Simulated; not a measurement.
Defect calculation: In vacancy + 1 H in zinc-blende InP

Calculation: PBE, PAW (plane waves to 420 eV). The supercell holds 64 host sites (2×2×2 repeats of a cell of 8 atoms), with a 2×2×2 shifted k-point sampling for the final energies. Sites at the start: the In site; 1 H on the vacancy's neighbours. Energies of charged states are corrected for periodic images (point charge plus alignment at distant sites). Dielectric constants: PBE linear response of the host. Host gap at this level: 0.44 eV. A cell of this size leaves errors of a few tenths of an eV. The semilocal functional narrows the gap, so deep levels can fall outside it. Spin–orbit coupling is left out, which matters for these heavy elements. Each state is the lowest found from its start.

The name describes the start; the neighbours show where the atoms ended.

Charges with a result: +1, 0, −1, −2. Others weren't obtained, and one of them could lie lower, also by skipping a charge.

```json
[
 {"charge": "+1†", "moment (μB)": "quenched", "largest move off a lattice site (Å)": "0.20", "neighbours of the last H atom of the defect at the end (Å)": "P 1.43, P 3.10, P 3.10, P 3.10, In 3.28, In 3.28, In 3.28", "image correction with alignment (eV)": "-0.22", "above the lowest spin state (eV)": "0.00"},
 {"charge": "0†", "moment (μB)": "fractional", "largest move off a lattice site (Å)": "0.21", "neighbours of the last H atom of the defect at the end (Å)": "P 1.43, P 3.09, P 3.09, P 3.10, In 3.27, In 3.27, In 3.28", "image correction with alignment (eV)": "0.00", "above the lowest spin state (eV)": "0.00"},
 {"charge": "0†", "moment (μB)": "not spin-polarised", "largest move off a lattice site (Å)": "0.21", "neighbours of the last H atom of the defect at the end (Å)": "P 1.43, P 3.09, P 3.09, P 3.09, In 3.27, In 3.27, In 3.28", "image correction with alignment (eV)": "0.00", "above the lowest spin state (eV)": "0.00"},
 {"charge": "−1†", "moment (μB)": "1.0", "largest move off a lattice site (Å)": "0.24", "neighbours of the last H atom of the defect at the end (Å)": "P 1.43, P 3.06, P 3.06, P 3.07, In 3.27, In 3.27, In 3.27", "image correction with alignment (eV)": "0.34", "above the lowest spin state (eV)": "0.00"},
 {"charge": "−2†", "moment (μB)": "not spin-polarised", "largest move off a lattice site (Å)": "0.28", "neighbours of the last H atom of the defect at the end (Å)": "P 1.43, P 3.01, P 3.01, P 3.01, In 3.27, In 3.27, In 3.27", "image correction with alignment (eV)": "0.84", "above the lowest spin state (eV)": "0.00"}
]
```

† Not settled in this cell, so no level is given: charge +1: a level filled in part, carriers not clearly localised, level within 0.1 eV of a band edge or past it; charge 0: fractional moment, a level filled in part, carriers not clearly localised; charge −1: a level filled in part; charge −2: level within 0.1 eV of a band edge or past it.

Starting moments that weren't kept: charge +1 began with 1 μB and ended with 0.0; charge 0 began with 2 μB and ended with 0.5.

Flagged in the runs: a strain field that reaches the edge of the cell.
